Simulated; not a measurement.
The starting structures come from a database of crystals and need not be the phases stable at ambient conditions.

 Where the default PAW files enter, the runs use the earlier of the program's two default sets.

By LDA, the system below comes out a metal.

The ballistic (Sharvin) conductance counts the channels at the Fermi level: G/A = (e²/h) × channels of both spins per area.

Data:

```
CELL_PARAMETERS angstrom
      4.07638     0.00000     0.00000
      0.00000     4.07638     0.00000
      2.03819    -2.03819     2.88244
ATOMIC_POSITIONS crystal
  Mn 0.75000 0.75000 0.50000
  Mn 0.25000 0.25000 0.50000
  Mn 0.50000 0.50000 0.00000
  Ge 0.00000 0.00000 0.00000
```

Space group of this cell: Fm-3m. The cell is taken as given; by LDA its mean pressure is -17.0 GPa.

Signs of the converged moments (0: under 0.4 μB), in the order of the atoms: − − + 0.

The current flows along the normal of the first two printed cell vectors, the (001) plane of the conventional cell. No spin-orbit coupling; the value is a mean over 0.1 eV about the Fermi level. The run is spin-polarised; the ferrimagnetic order is imposed and was not compared with others.

Question: Give the ballistic conductance per area that LDA run with an electronic-structure code yields.

Answer: 0.47 × 10¹⁵ S/m² for both spins, 0.43 from spin up and 0.038 from spin down (polarisation 84 %).
